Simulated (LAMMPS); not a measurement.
An MD run on 160 Ga and 160 N atoms arriving one at a time, 3 ps apart with 0.2 eV each, on 1061 Å² of the (0001) face of GaN (wurtzite) held at 400 K.

Model: classical MD, pair style sw, file GaN.sw; code LAMMPS.

Question: Estimate the share of arrivals that stuck, the mean height of the film, the substrate atoms found in the film, the composition of the film for this model.

Answer: share of arrivals that stuck: 293 of 320; mean height of the film: 4.7 Å; substrate atoms found in the film: 0; composition of the film: 55 % Ga, 45 % N.

Caution: growth rates of MD are many orders above those of real deposition. Caution: the face is polar, and the species on top of the substrate isn't recorded.
